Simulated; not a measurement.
How far PBE and r2SCAN part for PbSe, electrons 1.0×10^21 cm⁻³

Take PbSe in the rock salt structure (space group Fm-3m, No. 225; a = 6.218 Å) as the base.

(Cell as relaxed with PBE.)

Levels (PAW, earlier PAW set): PBE (420 eV, no spin-orbit coupling); r2SCAN (500 eV, no spin-orbit coupling).

Each level relaxes its own structure.

```csv
base,PBE,r2SCAN
volume per atom,30.05 Å³,29.47 Å³
lattice parameter a,6.218 Å,6.178 Å
band gap,0.44 eV,0.67 eV
```

Perturbation: electrons 1.0×10^21 cm⁻³, on a uniform background at fixed cell.

```json
[
 {"quantity": "gap between the host's bands", "PBE": "0.42 eV", "r2SCAN": "[?]"},
 {"quantity": "shift of the gap caused by the change", "PBE": "-0.02 eV", "r2SCAN": "[?]"},
 {"quantity": "gap character", "PBE": "direct at L", "r2SCAN": "[?]"}
]
```

Task: Given the PBE results, estimate those of r2SCAN.

Result: 
- gap between the host's bands, r2SCAN: 0.66 eV
- shift of the gap caused by the change, r2SCAN: -0.02 eV
- gap character, r2SCAN: direct at L

PBE's gap between the host's bands lies 0.232 eV below r2SCAN's; the two agree on the shift of the gap caused by the change and gap character. Neither level is exact; r2SCAN is the comparison here, not a measurement.

Charged cell with a jellium background: band edges are those of the host's band count, energies are not comparable with the neutral cell, and many-body gap narrowing is missing. With Pb present, leaving out spin-orbit coupling can change the band edges. Stability against distortions was not tested.
